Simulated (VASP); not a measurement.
# ZrSe2: energy against strain

ZrSe2 (1T layered, P-3m1, 27.758 Å³/atom and stress up to 0.25 GPa in the relaxed cell, c along z) under a strain ε along c (axis z), the other axes held. PBE in VASP (plane waves, PAW), 480 eV, 10×10×6 Γ-centred mesh, Gaussian smearing 0.05 eV; ions are relaxed, or left where forces stay under 0.02 eV/Å, within the symmetry of each cell. Against the start cell, which lies near the measured one, the relaxed cell differs by 10.2 % in volume and 8.2 % in c; the values below rest on it. The relaxation stopped short of the energy minimum along c, so the energy still has a slope at zero strain.

Here s stands for strain and y for E less E0.

```csv
strain (%),E less E0 (meV/atom)
-1.50,0.70
-1.00,0.42
-0.50,0.19
0.00,0.00
0.50,-0.16
1.00,-0.29
1.50,-0.39
3.00,?
```

Q: Using a parabola, estimate the missing y at s = 3.00 from the other rows, showing the fit.

A: Least squares gives y = -0.002 - 0.3600·s + 0.0695·s². Residuals (row less fit): 0.006, -0.008, -0.005, 0.002, 0.005, 0.003, -0.004; standard error 0.006 (degrees of freedom: 4). Twice the quadratic coefficient over the volume, 2 × 0.0695 meV × 10⁴ × 0.1602 / 27.758 Å³, is an estimate of the elastic constant C33 in this still stressed cell, not at the energy minimum: 8.0 ± 0.3 GPa (± standard error of the fit, which holds the terms cut off). At the withheld row, y = -0.002 - 0.3600 × 3.0 + 0.0695 × 3.0² = -0.456 meV/atom. The calculation gives -0.57 meV/atom, 0.114 meV/atom below the prediction (9.0 % of the range of y in the table). The row lies outside the fitted rows, so this is an extrapolation. From the scatter of the fitted rows alone, a prediction at this place has a standard error of 0.025 meV/atom, so the miss is 4.6 times that.

A polynomial of degree 3 through the 12 other runs of the series gives -0.58 there, so most of the miss is curvature that the fit leaves out. For ZrSe2: without a dispersion term in the relaxation, distances and binding between the weakly bound layers, chains or molecules are unreliable, and so is what depends on them. Rows are the converged runs of the series near zero and its far end, less any whose ions stayed unrelaxed beside relaxed ones; series whose fitted rows scatter by over a few per cent of the range, as at a crossing or softening among them, aren't shown in this form. Most that stay on the fit to the last digits aren't either.
